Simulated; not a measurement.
## Amorphous Si$_{24}$O$_{24}$C$_{12}$N$_{12}$

Preparation: random packing, a CHGNet melt and quench, and a DFT relaxation. O and N atoms were pushed apart under 1.9 Å during the dynamics, to hinder bonds among them. The hot cell started wider than the set density and was brought back towards it in steps. It is the lowest in DFT energy of 2 quenches. It is a model cell: composition and starting density were chosen by hand, and all elements were melted together. No dispersion term was used.

Methods: PBE, scalar-relativistic without spin-orbit coupling; r2SCAN, scalar-relativistic without spin-orbit coupling; HSE06, scalar-relativistic without spin-orbit coupling. Geometry, pressure, stress and energy are those of the PBE run. Its sampling: a 2×2×2 Γ-centred mesh; Fermi-Dirac width 0.01 eV; collinear spin, started from moments on atoms (at the end a net moment of 0.0 μB, with unpaired spins of both signs, a broken-symmetry state; no other order was tried). Other functionals are single points at the zone centre (r2SCAN at 500 eV; exact exchange cut at the cell's faces), free to take moments where seeds were set. In the spin-polarised cell the level spacing at the Fermi energy can part levels of unlike spin.

```yaml
number_of_atoms_in_the_cell: 72
Density (held, not predicted): 2.35 g/cm³
volume_per_atom: 13.45 Å^3
Pressure on a 2×2×2 Γ-centred mesh: 5.7 kbar
Largest force and stress component on that mesh (the relaxation ran on the zone centre alone): 0.11 eV/Å and 1.8 GPa
Level spacing at the Fermi energy on a 2×2×2 Γ-centred mesh (PBE): 0.37 eV
Level spacing at the Fermi energy at the zone centre (PBE): 0.38 eV
Level spacing at the Fermi energy at the zone centre (r2SCAN): 0.63 eV
Level spacing at the Fermi energy at the zone centre (HSE06): 1.41 eV
net_moment: 0.00 μB (unpaired spins of both signs, a broken-symmetry state)
```

Bonds are counted up to Si-Si 2.60 Å, Si-O 2.06 Å, Si-C 2.19 Å, Si-N 2.04 Å, O-O 1.58 Å, O-C 1.54 Å, O-N 1.64 Å, C-C 1.78 Å, C-N 1.66 Å, N-N 1.70 Å. Two cations that share two anions don't count as bonded, nor two that share one unless they lie closer than Si-Si 2.38 Å, Si-C 2.00 Å, C-C 1.63 Å.

The mean coordination of Si comes out as 3.88 (1 with 2, 1 with 3, 22 with 4). The mean coordination of O comes out as 2.04 (2 with 1, 19 with 2, 3 with 3). The mean coordination of C comes out as 2.92 (2 with 2, 9 with 3, 1 with 4), the mean coordination of N comes out as 2.75 (3 with 2, 9 with 3) and the mean Si-O bond is 1.678 Å (spread 0.076 Å, 46 counted). The mean Si-N bond is 1.754 Å (spread 0.044 Å, 28 counted).

Its density started from a set value of 2.35 g/cm³. The quench (nominally 470 K/ps over its main leg) was far faster than any real one, so the model tends to hold more defects than a real film. Values belong to this one cell and scatter from quench to quench. The volume was held where the preparation left it, at a PBE pressure of 0.6 GPa. Stress components on the final sampling reach 1.8 GPa.
